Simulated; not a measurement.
# Element substitutions in Ge

Base system: Ge in the diamond structure (space group Fd-3m, No. 227; a = 5.6761 Å).

Each row replaces one element on all its sites; cell and atoms are relaxed.

Computed with PBEsol (PAW, spin-orbit coupling left out), earlier PAW set.

```tsv
variant	shortest interatomic distance	density
base	2.458 Å	5.28 g/cm³
Ge → Sn	2.832 Å	?
Ge → Zn	2.449 Å	?
Ge → Ni	?	?
```

### Question
What belongs in the blanks?

### Answer

- Ge → Sn, density: 5.63 g/cm³
- Ge → Zn, density: 4.80 g/cm³
- Ge → Ni, shortest interatomic distance: 2.169 Å
- Ge → Ni, density: 6.21 g/cm³

Ni was run ferromagnetic and kept about 0.83 μB per atom; other magnetic orders were not ruled out. The other rows were run without spin polarisation. Stability against distortions was not tested. As relaxed here, Zn and Ni are hypothetical phases, not in the database extracts checked.
